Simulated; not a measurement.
Consider a (110) superlattice of 9 layers of Ge and 11 of AlAs (both in the zinc blende type), in-plane lattice that of GaAs; the cell holds Ge18Al11As11; the substrate's cell, relaxed on its own mesh, departs from cubic by 0.1 %.

These are PBE (plane waves to 420 eV, PAW) values and carry that method's errors. No spin–orbit coupling; PBE gaps are too small against experiment. Its k-point mesh 8×6×1, Fermi–Dirac width 0.01 eV.

Question: Predict its period and gap.

Answer: 
```
Property                                                                                          Result
-----------------------------------------------------------------------  -------------------------------
period                                                                                           40.64 Å
in-plane lattice vector                                                                          4.064 Å
strain of bulk Ge held on this lattice, in plane and along the normal    -0.24 and -0.34 %, then +0.22 %
strain of bulk AlAs held on this lattice, in plane and along the normal  +0.33 and +0.23 %, then -0.15 %
PBE gap of the superlattice over the mesh and listed points off it                               0.18 eV
```
